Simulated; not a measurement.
**BeS: response to strain**

The reference is BeS in the zinc blende structure (space group F-43m, No. 216; a = 4.8761 Å). Axes: x, y, z lie along the cube axes.

Strains are applied to the cell and any free atomic positions relax; under biaxial strain the out-of-plane vector relaxes too.

Method: Kohn–Sham DFT with the PBE functional, run with PAW and 420 eV plane waves, scalar-relativistic without spin-orbit coupling.

Notes on the quantities. energy relative to the base: free energy F.

```csv
"biaxial strain, plane normal [111], relaxed out of plane (%)",energy relative to the base (meV/atom)
0,0.0
0.42,?
0.83,1.4
1.25,3.1
1.67,5.5
2.08,8.5
2.5,12.1
```

### Question
Fit ΔE = Aε² + Bε³ (ε in %) to the rows shown and predict the withheld row.

### Answer
Least squares on the printed values gives A = 2.06 and B = -0.047 meV/atom (largest residual 0.0 meV/atom); this predicts 0.4 meV/atom, and the run gives 0.4 meV/atom, in agreement.

Whether these cells are dynamically stable was not tested.
